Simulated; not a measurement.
Results of RPBE (PAW) for BeF₂ (P3₁21, No. 152).

Numerical settings: plane-wave cutoff 520 eV, scalar-relativistic PAW data made under PBE.

Computed at the level's own relaxed cell.

Question: Estimate the equilibrium volume per atom, equilibrium lattice constant a and lattice parameter c that the calculation returns.

Answer: 
- equilibrium volume per atom: 12.91 Å³/atom
- equilibrium lattice constant a: 4.969 Å
- lattice parameter c: 5.435 Å

Note: the cell is over a tenth larger than the published one: the level's own overestimate first of all, though another phase or state, or a fault of the published cell, is possible.

The computed numbers hold no vibrational or temperature effects.

Cost on a shared machine: very roughly 30 core-minutes.

The program is an electronic-structure code.
